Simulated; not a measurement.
For TiO2 (P4₂/mnm, No. 136, rutile, run in a doubled cell of 12 atoms; a and c are those of the 6-atom unit cell; start mp-1041565), PBE-D3(BJ) (PAW) gives:

| Property | Result |
|---|---|
| lattice parameter a | 4.608 Å |
| lattice parameter c | 2.954 Å |
| cohesive energy | 7.10 eV/atom |

Problem. What does r²SCAN (plane waves, PAW) give for the same quantities?

Solution. 
- lattice constant a: 4.597 Å (falls by 0.2 %)
- lattice parameter c: 2.954 Å (stays essentially unchanged)
- cohesive energy: 6.77 eV/atom (decreases by 0.33 eV/atom)

Changes are worked out from the printed values. Cohesive energies are taken against free spin-polarized atoms, with Ti at both levels in a state of four unpaired electrons, whereas the real atom's ground state has two.

Unless a cell is named, each level is at its own relaxed cell (PBE-D3(BJ) 10.46, r²SCAN 10.40 Å³/atom).

Caveats: the relaxation could not lower the start's symmetry, so the cell can be a saddle point above a distorted one (PBE-D3(BJ), r²SCAN). The program's density-functional and Hartree–Fock values are scalar-relativistic unless marked +SOC, with PAW data made under PBE.

The start named mp-… is a Materials Project structure.
